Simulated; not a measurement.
# ZrS2 under a change: biaxial strain +4.46 %, plane normal [001], relaxed out of plane

Take ZrS2 in the CdI2 type structure (space group P-3m1, No. 164; a = 3.635 Å, c = 5.720 Å; layered, stacked along the Cartesian z axis) as the base. Axes: x lies along a and z along c of the hexagonal cell.

Now apply this change: biaxial strain +4.46 %, plane normal [001], relaxed out of plane (Cartesian); in-plane vectors clamped, the third vector and the atoms free.

Level of theory: DFT with PBE-D3(BJ), PAW potentials and a 420 eV plane-wave cutoff, spin-orbit coupling left out. k-mesh 10×10×6 (Γ-centred); smearing 0.05 eV (Fermi–Dirac).

- Space group = P-3m1 (No. 164) (base P-3m1 (No. 164))
- Band gap = 0.89 eV (base 0.66 eV)
- Gap character = indirect, Γ → L (base indirect, Γ → L)
- Width of the top valence band = 1.96 eV (base 2.07 eV)
- Hole mass = 0.27 mₑ out of plane, 3.0 mₑ in plane (at Γ)
- Valence-band top at Γ (three highest levels, from the VBM) = 0.00, -0.55, -0.55 eV (base 0.00, -0.24, -0.24 eV)
- Out-of-plane strain = -2.02 %
- Ratio −ε⊥/ε∥ = 0.45

Cost of the whole job for the changed cell (relaxation, final SCF and bands): roughly 40 core-seconds.

Effective masses come from finite differences of ±0.01 Å⁻¹. No phonon test of stability was made.
